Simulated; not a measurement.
```xyz
9
Lattice="15.5000 0.0000 0.0000 0.0000 15.5000 0.0000 0.0000 0.0000 3.8112" Properties=species:S:1:pos:R:3 pbc="T T T"
Al     5.8037     5.8037     0.0000
Al     5.6420     7.7500     1.9056
Al     5.8037     9.6963     0.0000
Al     7.7500     5.6420     1.9056
Al     7.7500     7.7500     0.0000
Al     7.7500     9.8580     1.9056
Al     9.6963     5.8037     0.0000
Al     9.8580     7.7500     1.9056
Al     9.6963     9.6963     0.0000
```

These are PBE (plane waves to 420 eV, PAW) values and carry that method's errors. Mesh 1×1×16. No spin polarisation. One-dimensional cell, images about 11 Å apart. A model structure. Symmetry and one short period hold its shape; lower forms weren't sought. Buckling under compression is shut out by symmetry and the short period.

### Question
Say what this body is, and give its properties.

### Answer
Bare Al wire along [100], 9 atoms a period. An idealised model, cut from the bulk lattice.
| Quantity | Value |
|---|---|
| largest distance between nuclei across the axis | 5.50 Å |
| energy over the bulk Al | +628 meV/atom |
| PBE gap | none (under 0.01 eV) |
| crossings of the Fermi level between Γ and the zone edge (49 points) | 7, each for both spins (ideal conductance 7 × 2e²/h) |
| work function (PBE) | 4.13 eV |
| axial stiffness dF/dε | 77 nN |
